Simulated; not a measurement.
Amorphous cells of 8 compositions: the gap between the highest filled and lowest empty level at the zone centre, by PBE and by a single point of r2SCAN on the same geometry (PBE, scalar-relativistic without spin-orbit coupling (plane waves to 420 eV, PAW); r2SCAN at 500 eV). The networks come from melt-quench runs on the CHGNet potential at compositions and starting densities chosen by hand, with anions pushed apart in the CHGNet dynamics, and DFT then relaxed them. The cells are small and were quenched far faster than real films, so single cells scatter. Defect or tail levels can set these gaps. The rows are the first to finish with both values and no moments.

```json
[
 {"cell": "A (In24O37Mg, 6.41 g/cm3)", "PBE gap x (eV)": "0.22", "r2SCAN gap y (eV)": "0.67"},
 {"cell": "B (In24O37Cu2, 6.51 g/cm3)", "PBE gap x (eV)": "0.23", "r2SCAN gap y (eV)": "0.25"},
 {"cell": "C (In24O37Ca, 6.40 g/cm3)", "PBE gap x (eV)": "0.32", "r2SCAN gap y (eV)": "withheld"},
 {"cell": "D (In24O37Na2, 6.33 g/cm3)", "PBE gap x (eV)": "0.38", "r2SCAN gap y (eV)": "0.75"},
 {"cell": "E (In9Ga9Zn9O39B2, 5.53 g/cm3)", "PBE gap x (eV)": "0.58", "r2SCAN gap y (eV)": "0.96"},
 {"cell": "F (In24O37Sr, 6.41 g/cm3)", "PBE gap x (eV)": "0.62", "r2SCAN gap y (eV)": "1.07"},
 {"cell": "G (In9Ga9Zn9O39Mo, 5.79 g/cm3)", "PBE gap x (eV)": "1.07", "r2SCAN gap y (eV)": "1.53"},
 {"cell": "H (In9Ga9Zn9O41Nb2, 5.77 g/cm3)", "PBE gap x (eV)": "1.08", "r2SCAN gap y (eV)": "1.52"}
]
```

**Question.** Fit a straight line through the 7 full rows and predict the withheld value for C (In24O37Ca, 6.40 g/cm3).

**Answer.** Means: x = 0.597, y = 0.964. Slope = Σ(Δx Δy) / Σ(Δx²) = 0.9581 / 0.7817 = 1.23; the r.m.s. residual is 0.125. Prediction: 0.964 + 1.23 × (0.32 − 0.597) = 0.62. The run gave 0.71, 0.09 above the line.
